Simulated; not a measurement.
GeS2 (I-42d, No. 122, 6 atoms in the cell; start mp-7582), treated with dielectric-dependent PBEsol hybrid (PAW).

Settings: plane-wave cutoff 460 eV, 6×6×6 k mesh, Fermi–Dirac smearing 0.01 eV, scalar-relativistic PAW data made under PBE.

Cell (relaxed with PBEsol):

```yaml
crystal:
  lattice:
    - [-2.79730, 2.79730, 4.50009]
    - [2.79730, -2.79730, 4.50009]
    - [2.79730, 2.79730, -4.50009]
  atoms:
    - { symbol: Ge, position: [0.00000, 0.00000, 0.00000] }
    - { symbol: Ge, position: [0.75000, 0.25000, 0.50000] }
    - { symbol: S, position: [0.63797, 0.62500, 0.51297] }
    - { symbol: S, position: [0.37500, 0.88797, 0.01297] }
    - { symbol: S, position: [0.11203, 0.12500, 0.48703] }
    - { symbol: S, position: [0.87500, 0.36203, 0.98703] }
```

**Question.** Give the computed band gap and smallest direct gap on the k points sampled.

**Answer.** 
- band gap = 3.53 eV (on the SCF k mesh) (indirect)
- smallest direct gap on the k points sampled = 3.73 eV

Note: cell and atoms aren't relaxed at this level (largest force component 0.25 eV/Å, pressure -1.3 GPa).

Spin–orbit coupling is not included.

A start named mp-… is a Materials Project structure, which need not be a measured phase.

The program is a first-principles code.
